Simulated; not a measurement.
A structure of zinc blende ZnS, (110) cell, strained to AlP (held in plane at the lattice of AlP) off equilibrium:

```xyz
4
Lattice="3.8952 0.0000 0.0000 0.0000 5.5074 0.0000 0.0000 0.0000 3.8231" Properties=species:S:1:pos:R:3 pbc="T T T"
Zn     0.0000     0.0000     0.0000
S      1.9476     1.3769     0.0000
Zn     1.9476     2.7537     1.9115
S      0.0000     4.1306     1.9115
```

Level of theory: PBE (plane waves to 420 eV, PAW). Spin–orbit coupling is left out. Its k-point mesh 8×6×8, Fermi–Dirac width 0.01 eV.

**Question.** What forces act on the atoms (eV/Å, in the order given), and what is the pressure?

**Answer.** 
| atom | Fx | Fy | Fz |
|---|---|---|---|
| Zn1 | 0.000 | 0.082 | 0.000 |
| S2 | 0.000 | -0.082 | 0.000 |
| Zn3 | 0.000 | 0.082 | 0.000 |
| S4 | 0.000 | -0.082 | 0.000 |

Pressure: -1.09 GPa.
